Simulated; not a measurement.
An input (Kohn–Sham DFT with the PBEsol functional, run with PAW and 420 eV plane waves, no SOC, earlier PAW set):

Input:
```yaml
crystal:
  lattice:
    - [0, 3.8477634621, 3.8477634621]
    - [3.8477634621, 0, 3.8477634621]
    - [3.8477634621, 3.8477634621, 0]
  atoms:
    - { symbol: I, position: [0.25, 0.25, 0.25] }
    - { symbol: In, position: [0, 0, 0] }
basis: { ecutwfc: 420, ecutrho_ratio: 4, xc_grid: 2, fft_grid_basis: typed }
kpoints: { mp_grid: { grid: [8, 8, 8] } }
hamiltonian:
  xc: pbesol
  dispersion: none
  pseudopotentials: { paw: { folder: ./paw }, kind: paw }
scf: { occupations: { method: fermi_dirac, width: 0.05 }, convergence: { dr2_threshold: 0.0000000002 } }
output: { forces: true, stress: true }
checkpoint: { write: state.ck, write_every: 1000 }
```

Problem. Which symmetry and how many k-points will the program report, and about how many plane waves at Γ?

Solution. Space group F-43m (ITA 216) with 24 operations, k-points 29 of 512, and 2229 plane waves at Γ.

Whether these cells are dynamically stable was not tested. The cell was made from InSb by this change: Sb → I; the result is a hypothetical phase, not in the database extracts checked.
